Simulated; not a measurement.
**SiC, pressure series**

Start from SiC (space group Pnma, No. 62; a = 5.814 Å, b = 3.125 Å, c = 5.189 Å).

Cell and atoms are relaxed at each pressure.

All numbers come from plane-wave PAW DFT at the PBEsol level (unnamed code 420 eV), no spin-orbit coupling.

Candidates:
(a) P = 7.5 GPa
(b) P = 0.7 GPa
(c) P = 10 GPa
(d) P = 3 GPa

Before the change:

Band gap: 2.49 eV

Question: Order them by band gap, highest first.

Answer: (a) P = 7.5 GPa (2.74 eV), (c) P = 10 GPa (2.70 eV), (d) P = 3 GPa (2.60 eV), (b) P = 0.7 GPa (2.51 eV)

Each relaxation kept the symmetry of its starting cell; stability was not tested. SiC in this structure type is a model phase that may not exist. This is not the ambient-pressure structure of SiC.
